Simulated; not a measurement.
composition Si15B, cell Si60B4, brought to this temperature after a much hotter stage, at a temperature that wasn't checked against the liquidus, so perhaps supercooled [in the run: it was liquid; mean temperature 1767 K (target 1840 K)]; MD at a mean temperature of 1767 K and a mean pressure of -0.1 GPa, 6.6 ps sampled (in preparation the cell's shape was held), k-points: one point, (1/4, 1/4, 1/4), no spin polarisation or spin-orbit coupling.

Prepared at the same level. The solute's share, one atom in sixteen, is far above doping levels in devices. On the run's last frame a denser k-mesh moved the forces by 0.117 eV/Å rms, the static pressure by 0.16 GPa and the free energy by 6 meV/atom, which is about how far such values are converged. Warnings of the run: stress scf threshold loose, symmetry auto disabled.

Problem. Give the coordination of Si by Si alone, B neighbours not counted (bonds up to Si-Si 3.34 Å); Si-Si-Si angle; first peak of g(Si-Si) at the level PBE.

Solution. 
The coordination of Si by Si (bonds up to Si-Si 3.34 Å) is 7.4 (7-fold 29 %, 8-fold 27 %, 6-fold 18 %), the Si-Si-Si angle is mean 98°, spread 33°, most frequent near 56° and the first peak of g(Si-Si) comes out as 2.47 Å, height 2.1.
